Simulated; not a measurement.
Input and output of a zone-centre phonon calculation for Ni₃Sn (Fm-3m, 4 atoms in the cell).

Computed with LDA (PW92), default PAW files made with PBE (plane waves).

```yaml
crystal:
  lattice:
    - [0.00000, 2.92353, 2.92353]
    - [2.92353, 0.00000, 2.92353]
    - [2.92353, 2.92353, 0.00000]
  atoms:
    - { symbol: Ni, position: [0.50000, 0.50000, 0.50000] }
    - { symbol: Ni, position: [0.25000, 0.25000, 0.25000] }
    - { symbol: Ni, position: [0.75000, 0.75000, 0.75000] }
    - { symbol: Sn, position: [0.00000, 0.00000, 0.00000] }
```

Reference input (self-consistent single point, DFT, LDA (PW92), plane waves, default PAW files made with PBE): basis.ecutwfc = 30.9 Ry; kpoints.mp_grid.grid = 10 10 10; hamiltonian.xc = lda; hamiltonian.pseudopotentials = {kind: paw} (the program's default PAW files); scf.occupations.method = fermi_dirac; scf.occupations.width = 0.0073 Ry. This run's input differs from it in these lines:

Input:
```diff
@@ -11,3 +11,3 @@
 basis:
-  ecutwfc: 30.9 Ry
+  ecutwfc: 46.3 Ry
 kpoints:
@@ -19,6 +19,4 @@
   occupations: { method: fermi_dirac, width: 0.0073 Ry }
-output:
-  forces: true
-  eigenvalues: true
-  stress: true
+phonons:
+  method: dfpt
```

Output (repeated stretches shortened):

```
SCF iter   1: F=—  HF=-23200.400790 eV  |F-HF|=—  |Δ(HF+E_count)|=         —  Δρ=2.51e-2  dr2=1.56e-1  ethr=1.77e-3  ⟨swp⟩=5.4  Hψ=17556  notcnv=0  defer=13
all-band conjugate gradients solve this SCF's bands
preconditioner: auto → Kerker (q_TF=auto, 2.872 Å⁻¹)
SCF iter   2: F=—  HF=-23200.375741 eV  |F-HF|=—  |Δ(HF+E_count)|=   2.50e-2  Δρ=6.50e-3  dr2=1.11e-2  ethr=2.29e-4  ⟨swp⟩=2.2  Hψ=7008  notcnv=0  defer=109
   [... lines left out ...]
SCF iter   8: F=—  HF=-23200.373165 eV  |F-HF|=—  |Δ(HF+E_count)|=   4.99e-8  Δρ=8.73e-6  dr2=3.53e-8  ethr=2.26e-10  ⟨swp⟩=2.0  Hψ=6593  notcnv=0  defer=109
SCF iter   9: F=—  HF=-23200.373165 eV  |F-HF|=—  |Δ(HF+E_count)|=   3.13e-9  Δρ=1.85e-6  dr2=1.30e-9  ethr=5.19e-11  ⟨swp⟩=1.4  Hψ=4624  notcnv=0  defer=109
SCF iter  10: F=—  HF=-23200.373165 eV  |F-HF|=—  |Δ(HF+E_count)|=  3.06e-10  Δρ=5.56e-7  dr2=8.40e-11  ethr=1.91e-12  ⟨swp⟩=2.1  Hψ=7505  notcnv=0  defer=109
SCF iter  11: F=-23200.373165 eV  HF=-23200.373165 eV  |F-HF|=0.00e0  |Δ(HF+E_count)|=  2.55e-11  Δρ=8.15e-8  dr2=2.55e-12  ethr=1.00e-12  ⟨swp⟩=11.4  Hψ=27754  notcnv=0
SCF 1 converged in 11 iterations: F = -23200.373165 eV  dr2 = 2.55e-12
DFPT response loops at Γ: preconditioner auto → Kerker (q_TF=auto, 2.872 Å⁻¹) (partly filled bands, converged f_vac=0.000) …
Free energy (F): -23200.373165 eV
Internal energy: -23200.280099 eV  (E = F + TS)
E sigma→0 (E₀):  -23200.326632 eV
Entropy (-TS):   -0.093066 eV (-23.267 meV/atom)
Fermi energy:    17.831239 eV
--- Phonons (Γ-DFPT): 3 representative perturbations + reference, on 102 of 1000 k-points (Σ response iterations 11) ---
  k mesh reduced under 8 symmetry operations, with k and −k counted as one. Each operation leaves every solved displacement unchanged or reverses it
  ASR residual: 5.327e-4 → 0.000e0 eV/Å²; symmetrization residual: 8.232e-6 eV/Å²
  ASR residual per site (eV/Å²): 5.33e-4 5.32e-4 5.32e-4 6.28e-5
  Γ frequencies (cm⁻¹): 0.00 0.00 0.00 157.80 157.80 157.80 169.53 169.53 169.53 229.92 229.92 229.92
  non-analytic LO–TO correction: not included (Born effective charges unavailable; polar crystals: no LO–TO splitting at Γ)
```

The run converged in 11 iterations. 

Summary of the result:
- Free energy E − TS (on the zero of these files) = -23200.3732 eV
- Fermi level (on the code's own zero) = 17.83 eV
- Zone-centre frequencies (cm⁻¹; negative means imaginary) = 0, 0, 0, 158, 158, 158, 170, 170, 170, 230, 230, 230

The starting cell comes from a database of computed structures (which also holds hypothetical and non-ambient phases and stackings), without a prior relaxation at this level. Its lattice was rescaled by up to half a per cent. Spin polarisation is off.

Cost on one core of a shared machine: roughly 2 min.
